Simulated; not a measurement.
Starting geometry of a relaxation of a model of amorphous Ru$_{24}$Al$_{24}$, as a machine-learned potential (CHGNet) left it. It is a model cell: composition and starting density were chosen by hand, and all elements were melted together.

```
AlRu
1.0
    8.87982     0.00000     0.00000
    0.00000     8.87982     0.00000
    0.00000     0.00000     8.87982
Ru Al
24 24
Direct
  0.34238   0.93814   0.10668
  0.46038   0.85194   0.82184
  0.93201   0.91770   0.78667
  0.24833   0.69323   0.92247
  0.42408   0.50068   0.33911
  0.61297   0.09736   0.16868
  0.85985   0.09900   0.36983
  0.92377   0.30547   0.17127
  0.08647   0.34941   0.66296
  0.20097   0.84540   0.61204
  0.42613   0.81807   0.38938
  0.15116   0.28178   0.35590
  0.71116   0.81568   0.02261
  0.67878   0.61562   0.47614
  0.58814   0.24164   0.45380
  0.66995   0.93569   0.56288
  0.16291   0.59406   0.46215
  0.41017   0.16648   0.90305
  0.03586   0.47078   0.95922
  0.81074   0.17698   0.64724
  0.70417   0.28881   0.96712
  0.53162   0.55074   0.88164
  0.81067   0.46919   0.72782
  0.91016   0.63586   0.25215
  0.07460   0.08506   0.55847
  0.68803   0.41773   0.26567
  0.92191   0.80279   0.50034
  0.57263   0.32267   0.72095
  0.71620   0.72882   0.74359
  0.19935   0.97828   0.86131
  0.00545   0.76904   0.02439
  0.28694   0.41512   0.84938
  0.77920   0.54995   0.01293
  0.66844   0.03406   0.85328
  0.37545   0.10043   0.32991
  0.45186   0.34215   0.11023
  0.15769   0.83255   0.30170
  0.96514   0.21208   0.87136
  0.69675   0.84384   0.29704
  0.04957   0.63500   0.72608
  0.42018   0.65055   0.61547
  0.88120   0.03214   0.09714
  0.46346   0.68865   0.12069
  0.41938   0.04446   0.62478
  0.33454   0.34602   0.54522
  0.18057   0.18893   0.09288
  0.17345   0.51995   0.18951
  0.91217   0.41887   0.45782
```

Calculation: PBE, scalar-relativistic without spin-orbit coupling (plane waves to 420 eV, PAW). Sampling: one k-point at (1/4, 1/4, 1/4); Fermi-Dirac width 0.1 eV; no spin polarisation. One k-point is coarse where levels lie close to the Fermi energy, as here: forces can move by some tenths of an eV/Å on a denser mesh. The cell may change its volume, not its shape.

Neighbours within Ru-Ru 3.52 Å, Ru-Al 3.04 Å, Al-Al 3.00 Å count as bonded.

Task: What does the relaxation do?

Result: The energy falls by 49 meV/atom in 15 steps, and the largest force component goes from 0.91 to 0.028 eV/Å. The run converged. The volume changes by +1.5 %, to 710.6 Å³ (the energy change holds a step of up to some meV/atom where a fresh plane-wave basis is taken at the new cell). Stress components of up to 1.7 GPa stay. Mean coordination at one set of cut-offs (metal atoms count anions alone where O, N, F or Cl are present): Ru 11.92 to 11.88, Al 9.42 to 9.38.

Task: Which 12 atoms move most, and how (Å, apart from the cell's own change and a common shift)?

Result: 
```tsv
atom	dx	dy	dz
Al35	-0.50	-0.36	0.24
Ru4	-0.13	-0.02	0.59
Al37	0.16	-0.32	-0.32
Al31	-0.40	-0.01	-0.21
Ru15	-0.24	-0.32	-0.10
Ru7	-0.20	0.34	-0.10
Ru8	0.36	-0.05	-0.15
Al42	-0.30	0.14	-0.17
Ru10	0.07	0.09	-0.35
Al40	0.24	0.25	0.09
Al43	0.11	-0.19	0.28
Al39	0.33	0.12	-0.06
```
